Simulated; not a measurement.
Na3SbSe4 (I-43m, No. 217, 8 atoms in the cell; start COD 7222865) was calculated with r²SCAN0 (PAW).

The run printed, among other lines:

```
WARN output.stress: scf.exx.energy_threshold = 1e-6 eV is looser than the 8e-8 eV advised for a stress under a hybrid functional (1e-8 eV for each atom of the …
Crystal: 8 atoms, lattice volume = 211.022 Å³
Basis set: ecut = 520 eV, 5721 PW (Γ), exchange–correlation on 150×150×150 points (27 copies of the dense FFT grid, shifted against one another)
Bands: 64, of which v1, the nominal top of the filled ones, is band 53 counted from 1 (52 counted from 0)
Symmetry: 24 space group operations
Space group: I-43m (ITA 217), of the structure as read, at distance tolerance 6.0e-5 Å
k-points: 8 of 64 (time reversal used)
Initial density: superposition of atomic densities (chi_scale 0.1, normalization cell, long waves kept (reshape's long-wave potential 0.01 eV rms))
Functional: x = r2scan, c = r2scan; τ floored in thin density (d = 2e-4 eV/Å³), warm-up for x = 0.75 r2scan + 0.25 exact, c = r2scan; τ floored in thin density (d = 2e-4 eV/Å³)
SCF iter   1: F=—  HF=-32887.329319 eV  |F-HF|=—  |Δ(HF+E_count)|=         —  Δρ=5.80e-2  dr2=6.99e0  dr2_τ=1.30e-2
SCF iter   2: F=—  HF=-32884.770119 eV  |F-HF|=—  |Δ(HF+E_count)|=    2.56e0  Δρ=1.81e-2  dr2=7.78e-1  dr2_τ=2.94e-2
  ...
Crystal: 8 atoms, lattice volume = 211.022 Å³
Initial density: handed on by an earlier stage of this run
Functional: x = 0.75 r2scan + 0.25 exact, c = r2scan; τ floored in thin density (d = 2e-4 eV/Å³)
Crystal: 8 atoms, lattice volume = 211.022 Å³
SCF iter   6: F=-32881.157321 eV  HF=-32881.157321 eV  |F-HF|=2.18e-11  |Δ(HF+E_count)|=   1.14e-9  Δρ=1.83e-7  dr2=4.47e-10  dr2_τ=2.37e-12
SCF 3 converged in 6 iterations: F = -32881.157321 eV  dr2 = 4.47e-10
Crystal: 8 atoms, lattice volume = 211.022 Å³
SCF iter   1: F=—  HF=-32881.157322 eV  |F-HF|=—  |Δ(HF+E_count)|=         —  Δρ=8.04e-7  dr2=7.25e-10  dr2_τ=1.64e-10
SCF 4 converged in 2 iterations: F = -32881.157322 eV  dr2 = 2.55e-10
Free energy (F): -32881.157322 eV
Internal energy: -32881.157322 eV  (E = F + TS)
E sigma→0 (E₀):  -32881.157322 eV
Fermi energy:    5.467689 eV
--- Forces (eV/Å), atoms counted from 1 ---
  atom   1  Sb    -0.00000000    -0.00000000    -0.00000000
  atom   2  Se    -0.02208102    -0.02208102    -0.02208102
  atom   3  Se    -0.02208102     0.02208102     0.02208102
  atom   4  Se     0.02208102     0.02208102    -0.02208102
  atom   5  Se     0.02208102    -0.02208102     0.02208102
  atom   6  Na    -0.00000000     0.00000000    -0.00000000
  atom   7  Na     0.00000000     0.00000000     0.00000000
  atom   8  Na     0.00000000     0.00000000     0.00000000
--- Stress (GPa, compression-positive) ---
       -0.252595      -0.000000      -0.000000
       -0.000000      -0.252595      -0.000000
       -0.000000      -0.000000      -0.252595
  P = ⅓ Tr σ = -0.2526 GPa (-2.526 kbar)
```

Question: Write an input file that could have produced this run (the log leaves some choices open).

Answer: Several could match; the one computed here: 
Input:
```yaml
crystal:
  lattice:
    - [-3.7505, 3.7505, 3.7505]
    - [3.7505, -3.7505, 3.7505]
    - [3.7505, 3.7505, -3.7505]
  atoms:
    - { symbol: Sb, position: [0.0, 0.0, 0.0] }
    - { symbol: Se, position: [0.3804, 0.3804, 0.3804] }
    - { symbol: Se, position: [0.6196, 0.0, 0.0] }
    - { symbol: Se, position: [0.0, 0.0, 0.6196] }
    - { symbol: Se, position: [0.0, 0.6196, 0.0] }
    - { symbol: Na, position: [0.0, 0.5, 0.5] }
    - { symbol: Na, position: [0.5, 0.0, 0.5] }
    - { symbol: Na, position: [0.5, 0.5, 0.0] }
basis:
  ecutwfc: 520
  ecutrho_ratio: 4
  xc_grid: 3
kpoints:
  mp_grid: { grid: [4, 4, 4] }
hamiltonian:
  xc: r2scan0
  dispersion: none
  pseudopotentials: { paw: { folder: ./paw }, kind: paw }
scf:
  occupations: { method: fermi_dirac, width: 0.01 }
  convergence: { dr2_threshold: 0.0000000008 }
output:
  forces: true
  stress: true
  eigenvalues: true
```

The PAW data were made under PBE.

Note: the file's cell can be that of a phase stable at another temperature. Note: cell and atoms aren't relaxed at this level (largest force component 0.02 eV/Å, pressure -0.3 GPa).

The program is a code for electronic structure.
